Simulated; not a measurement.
Start from AlN in the zinc blende structure (space group F-43m, No. 216; a = 4.378 Å). Axes: x, y, z lie along the cube axes.

Computed with PBEsol, PAW, 420 eV (no SOC).

For the base:

| Quantity | Value |
|---|---|
| Valley order | X along ⟨100⟩ 3.19 eV; Γ 4.06 eV |
| Electron mass | 0.52 mₑ along k, 0.32 mₑ across (at X) |

Perturbation: the cell is stretched by 1.31 % along y with no lateral relaxation, atoms relaxed at fixed cell.

Task: Estimate the effect on the valley order, energy relative to the base and electron mass.

Result: The valley order (the lowest conduction-band minima on the path, energy above the VBM, named in the base's zone) becomes X along [001] 3.15 eV; X along [010] 3.21 eV; Γ 3.92 eV (base: X along ⟨100⟩ 3.19 eV; Γ 4.06 eV); the energy grows by 1.6 meV/atom; the electron mass remains 0.52 mₑ along k, 0.32 mₑ across (at X).

The levels and masses belong to the bands next to the band gap. The cells carry an imposed strain or load. Effective masses come from finite differences of ±0.01 Å⁻¹. Along k means along the line from Γ to the band edge. No phonon test of stability was made. This is not the structure that AlN has at room temperature and ambient pressure.
